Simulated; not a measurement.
# Effect of isotropic strain −2.82 % on MoSe2

The reference is MoSe₂ in the 2H-MoS2 type structure (space group P6_3/mmc, No. 194; a = 3.305 Å, c = 13.096 Å; layered, stacked along the Cartesian z axis).

Now apply this change: an isotropic linear strain of −2.82 %; the atoms relax in the strained cell.

Method: DFT with r2SCAN+rVV10, PAW potentials and a 500 eV plane-wave cutoff, spin-orbit coupling left out. Settings: 11×11×3 k-points, 0.05 eV Fermi–Dirac smearing.

The volume per atom shrinks by 1.70 Å³, from 20.65 Å³ to 18.95 Å³ and the space group stays P6_3/mmc (No. 194). The shortest interatomic distance decreases by 0.0234 Å to 2.504 Å and the energy rises by 31 meV/atom. The pressure (mean of the normal stresses, compression positive) goes from zero to 6.40 GPa and the band gap decreases by 0.12 eV to 0.86 eV. The gap character remains indirect, Γ → k = (0.182, 0.182, 0) in the run's primitive reciprocal basis and the smallest direct gap increases by 0.27 eV, from 1.49 eV to 1.76 eV. The mean gap deformation potential ΔEg/Δln V amounts to +1.4 eV and the width of the top valence band rises by 0.02 eV (1.38 eV → 1.40 eV). The hole mass goes from 1.2 mₑ along c, 0.83 mₑ across (at Γ) to 1.2 mₑ along c, 0.87 mₑ across (at Γ) and the valence-band top at Γ (three highest levels, from the VBM) becomes 0.00, -0.85, -1.36 eV (base: 0.00, -0.98, -1.03 eV). The largest internal atomic displacement amounts to 0.072 Å.

Final structure:

```yaml
crystal:
  lattice:
    - [3.21219, 0.00000, 0.00000]
    - [-1.60610, 2.78184, 0.00000]
    - [0.00000, 0.00000, 12.72644]
  atoms:
    - { symbol: Mo, position: [0.33333, 0.66667, 0.25000] }
    - { symbol: Mo, position: [0.66667, 0.33333, 0.75000] }
    - { symbol: Se, position: [0.33333, 0.66667, 0.61778] }
    - { symbol: Se, position: [0.66667, 0.33333, 0.11778] }
    - { symbol: Se, position: [0.66667, 0.33333, 0.38222] }
    - { symbol: Se, position: [0.33333, 0.66667, 0.88222] }
```

Masses are band curvatures over ±0.01 Å⁻¹ around the edge. Whether these cells are dynamically stable was not tested.
